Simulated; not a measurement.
The parent structure is Pd in the fcc (Cu type) structure (space group Fm-3m, No. 225; a = 3.945 Å; relaxed with 0.1 eV smearing). Axes: x, y, z lie along the cube axes.

Level of theory: plane-wave PAW DFT at the PBE level (unnamed code 420 eV), without spin-orbit coupling.

Strains are applied to the cell and any free atomic positions relax.

One change was made to it. Results:

```json
[
 {"quantity": "shortest interatomic distance", "base": "2.790 Å", "after": "2.758 Å"},
 {"quantity": "energy relative to the base (free energy F)", "base": "0 meV/atom", "after": "+1.8 meV/atom"},
 {"quantity": "pressure (mean of the normal stresses, compression positive)", "base": "0.0 GPa", "after": "0.1 GPa"}
]
```

Task: What was done to the base?
A. tensor shear ε_xy = +1.43 %
B. tensor shear ε_xy = +1.71 %
C. tensor shear ε_xy = +0.57 %
D. tensor shear ε_xy = +1.14 %

Result: D, tensor shear ε_xy = +1.14 %. For comparison, the shortest interatomic distance in the other runs: tensor shear ε_xy = +1.71 % gives 2.742 Å; tensor shear ε_xy = +0.57 % gives 2.774 Å; tensor shear ε_xy = +1.43 % gives 2.750 Å.

Whether these cells are dynamically stable was not tested. The final runs are not spin-polarised.
